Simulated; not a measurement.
Consider NbN in the rock salt structure (space group Fm-3m, No. 225; a = 4.412 Å; relaxed with 0.1 eV smearing). Axes: x, y, z lie along the cube axes.

Structures relaxed with r2SCAN/PAW, no SOC, earlier PAW set.

Base:

Simulated powder pattern, Cu Kα1, λ = 1.54056 Å (kinematic, ideal powder, no thermal factors, no anomalous dispersion; the 10 strongest lines at most, above 2 %, up to 2θ = 90°):

| 2θ (°) | I/Imax (%) | hkl |
|---|---|---|
| 35.20 | 100 | (111) |
| 40.87 | 86 | (200) |
| 59.18 | 54 | (220) |
| 70.76 | 41 | (311) |
| 74.42 | 18 | (222) |
| 88.58 | 8.8 | (400) |

After one change:

Simulated powder pattern, Cu Kα1, λ = 1.54056 Å (kinematic, ideal powder, no thermal factors, no anomalous dispersion; the 10 strongest lines at most, above 2 %, up to 2θ = 90°):

| 2θ (°) | I/Imax (%) |
|---|---|
| 35.40 | 100 |
| 40.87 | 58 |
| 41.55 | 28 |
| 59.18 | 18 |
| 59.70 | 35 |
| 70.88 | 27 |
| 71.83 | 13 |
| 74.89 | 18 |
| 88.58 | 5.9 |

**Question.** What was done to the base?
(A) uniaxial strain ε_yy = −1.57 %
(B) isotropic strain −0.72 %
(C) uniaxial strain ε_yy = +0.86 %
(D) biaxial strain −0.75 %, plane normal [001], relaxed out of plane

**Answer.** A, uniaxial strain ε_yy = −1.57 %. Its volume per atom is 10.57 Å³ against 10.74 Å³, and its space group is I4/mmm (No. 139).

Whether these cells are dynamically stable was not tested. The final runs are not spin-polarised.
